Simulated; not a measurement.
Response to strain in ZrS2

The reference is ZrS₂ in the CdI2 type structure (space group P-3m1, No. 164; a = 3.635 Å, c = 5.720 Å; layered, stacked along the Cartesian z axis). Axes: x lies along a and z along c of the hexagonal cell.

Strains are applied to the cell and any free atomic positions relax; under biaxial strain the out-of-plane vector relaxes too.

All numbers come from plane-wave PAW DFT at the PBE-D3(BJ) level (unnamed code 420 eV), without spin-orbit coupling.

Notes on the quantities. pressure: mean of the normal stresses, compression positive.

```tsv
case	band gap	pressure	smallest direct gap	largest internal atomic displacement	shortest interatomic distance
base	0.66 eV	0.00 GPa	1.41 eV	–	2.557 Å
biaxial strain +0.50 %, plane normal [001], relaxed out of plane	0.69 eV	-0.53 GPa	1.38 eV	–	2.560 Å
isotropic strain +0.89 %	0.78 eV	-1.14 GPa	1.42 eV	0.026 Å	2.565 Å
isotropic strain +1.10 %	0.80 eV	-1.38 GPa	1.43 eV	0.032 Å	2.567 Å
uniaxial strain ε_xx = −4.52 %	___	___	___	___	___
uniaxial strain ε_xx = +5.75 %	0.81 eV	-2.86 GPa	1.11 eV	0.053 Å	2.551 Å
```

**Question.** Some entries are withheld; estimate them.

**Answer.** 
- uniaxial strain ε_xx = −4.52 %, band gap: 0.30 eV
- uniaxial strain ε_xx = −4.52 %, pressure: 2.90 GPa
- uniaxial strain ε_xx = −4.52 %, smallest direct gap: 1.04 eV
- uniaxial strain ε_xx = −4.52 %, largest internal atomic displacement: 0.043 Å
- uniaxial strain ε_xx = −4.52 %, shortest interatomic distance: 2.530 Å

Gaps are Kohn–Sham eigenvalue differences; semilocal functionals usually give less than the measured gap. Stability against distortions was not tested.
